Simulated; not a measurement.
Response to strain in TiC

Start from TiC in the rock salt structure (space group Fm-3m, No. 225; relaxed with 0.1 eV smearing).

```yaml
crystal:
  lattice:
    - [0.00000, 2.16636, 2.16636]
    - [2.16636, 0.00000, 2.16636]
    - [2.16636, 2.16636, 0.00000]
  atoms:
    - { symbol: C, position: [0.00000, 0.00000, 0.00000] }
    - { symbol: Ti, position: [0.50000, 0.50000, 0.50000] }
```

Cartesian axes are those of the cell as printed.

Strains are applied to the cell and any free atomic positions relax; under biaxial strain the out-of-plane vector relaxes too.

The values are results of PBE (plane waves to 420 eV, PAW, spin-orbit coupling left out), earlier PAW set, not measurements.

Notes on the quantities. pressure: mean of the normal stresses, compression positive; energy relative to the base: free energy F.

```json
[
 {"variant": "base", "space group": "Fm-3m (No. 225)", "pressure": "0.0 GPa", "volume per atom": "10.17 Å³", "energy relative to the base": "0 meV/atom"},
 {"variant": "biaxial strain +0.21 %, plane normal [001], relaxed out of plane", "space group": "I4/mmm (No. 139)", "pressure": "-0.8 GPa", "volume per atom": "10.20 Å³", "energy relative to the base": "+0.2 meV/atom"},
 {"variant": "biaxial strain −1.78 %, plane normal [111], relaxed out of plane", "space group": "R-3m (No. 166)", "pressure": "6.8 GPa", "volume per atom": "9.91 Å³", "energy relative to the base": "+11 meV/atom"},
 {"variant": "isotropic strain +1.33 %", "space group": "Fm-3m (No. 225)", "pressure": "-9.2 GPa", "volume per atom": "10.58 Å³", "energy relative to the base": "+12 meV/atom"},
 {"variant": "isotropic strain +1.45 %", "space group": "Fm-3m (No. 225)", "pressure": "…", "volume per atom": "10.62 Å³", "energy relative to the base": "…"},
 {"variant": "isotropic strain +5.04 %", "space group": "Fm-3m (No. 225)", "pressure": "-27.3 GPa", "volume per atom": "11.78 Å³", "energy relative to the base": "+156 meV/atom"},
 {"variant": "uniaxial strain ε_xx = −0.92 %", "space group": "I4/mmm (No. 139)", "pressure": "2.4 GPa", "volume per atom": "10.07 Å³", "energy relative to the base": "+1.4 meV/atom"},
 {"variant": "uniaxial strain ε_xx = −0.83 %", "space group": "I4/mmm (No. 139)", "pressure": "2.2 GPa", "volume per atom": "10.08 Å³", "energy relative to the base": "+1.1 meV/atom"},
 {"variant": "uniaxial strain ε_zz = −1.73 %", "space group": "I4/mmm (No. 139)", "pressure": "4.7 GPa", "volume per atom": "9.99 Å³", "energy relative to the base": "+5.2 meV/atom"},
 {"variant": "uniaxial strain ε_zz = −0.92 %", "space group": "I4/mmm (No. 139)", "pressure": "2.4 GPa", "volume per atom": "10.07 Å³", "energy relative to the base": "+1.4 meV/atom"}
]
```

Task: What belongs in the blanks?

Result: 
- isotropic strain +1.45 %, pressure: -9.9 GPa
- isotropic strain +1.45 %, energy relative to the base: +14 meV/atom

Whether these cells are dynamically stable was not tested. All final runs are without spin polarisation.

The program is an electronic-structure code.
